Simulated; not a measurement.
The parent structure is TlBr (space group Cmcm, No. 63; a cell from a computed database, its experimental status unchecked).

```xyz
4
Lattice="2.1696 -6.0770 0.0000 2.1696 6.0770 0.0000 0.0000 0.0000 4.8687" Properties=species:S:1:pos:R:3 pbc="T T T"
Tl     2.1696     1.3307     3.6516
Tl     2.1696    -1.3307     1.2172
Br     2.1696    -4.4226     1.2172
Br     2.1696     4.4226     3.6516
```

The other end (x = 1) is TlCl (space group Cmcm, No. 63; a model cell, its experimental status unchecked): 29.09 Å³/atom, gap 2.18 eV; this end may not be an ambient phase.

Method: PBEsol (PAW; 420 eV plane waves; no spin-orbit coupling), earlier PAW set.

Before the change:

- Shortest interatomic distance: 3.092 Å
- Band gap: 1.86 eV

One thing is altered: Cl replaces 66.7 % of the Br, ordered in a cell of 12 atoms (starting symmetry P2_1/m) and fully relaxed.

Tabulated Pauling electronegativity and covalent radius: Br 2.96, 1.20 Å; Cl 3.16, 1.02 Å.

Starting cell:

```xyz
12
Lattice="0.0000 0.0000 -4.7654 -6.3706 5.9480 0.0000 6.3706 5.9480 0.0000" Properties=species:S:1:pos:R:3 pbc="T T T"
Tl    -4.2471     7.2505    -1.1913
Tl     4.2471     7.2505    -1.1913
Tl     0.0000     7.2505    -1.1913
Tl    -4.2471     4.6455    -3.5740
Tl     4.2471     4.6455    -3.5740
Tl     0.0000     4.6455    -3.5740
Cl     2.1235     7.5673    -3.5740
Cl    -2.1235     7.5673    -3.5740
Br     0.0000     1.6193    -3.5740
Cl     2.1235     4.3287    -1.1913
Br    -2.1235     4.3287    -1.1913
Cl     0.0000    10.2767    -1.1913
```

Task: What happens to the shortest interatomic distance?

Result: The shortest interatomic distance shrinks by 0.153 Å to 2.939 Å.

Task: What happens to the gap character?

Result: The gap character (in this cell's own zone, which can be folded) amounts to direct at A–E (80 % along).

Task: What happens to the band gap?

Result: The band gap rises by 0.183 eV, from 1.86 eV to 2.05 eV.

Task: Predict the new deviation of the volume from the linear.

Result: The deviation of the volume from the linear (Vegard-type) interpolation is +0.2 %.

Each cell is one ordered arrangement of few atoms, which overstates ordering effects compared with a random alloy. With Tl present, leaving out spin-orbit coupling can change the band edges. Stability against distortions was not tested. This is not the structure that TlBr has at room temperature and ambient pressure. This is not the structure that TlCl has at room temperature and ambient pressure. Labels are those of the standard path for the cell's own space group.
